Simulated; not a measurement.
# AlB2-type AlB₂

Computed with HSE06-D3(BJ) (plane waves, PAW).

Run with plane-wave cutoff 460 eV, 12×12×8 k mesh (along the axes of the cell as run), Fermi–Dirac smearing 0.05 eV, scalar-relativistic PAW data made under PBE.

Cell: relaxed at this level.

- equilibrium lattice constant a = 2.963 Å
- c axis length = 3.226 Å

Measured, for comparison: lattice constant a 3.006 Å, lattice parameter c 3.255 Å (300 K, no zero-point or thermal correction, Al-deficient sample, Al0.89B2; as tabulated in Loa et al. (2002), arXiv:cond-mat/0206051). Computed (rounded) less measured: lattice constant a -1.4 %, lattice parameter c -0.9 %. A static lattice is as a rule a little smaller and stiffer than an uncorrected measurement, which narrows the difference in the lattice constant a, lattice parameter c and would widen misses of the other sign.

Computed values are for the static lattice.

It cost very roughly 18 core-minutes of CPU time.
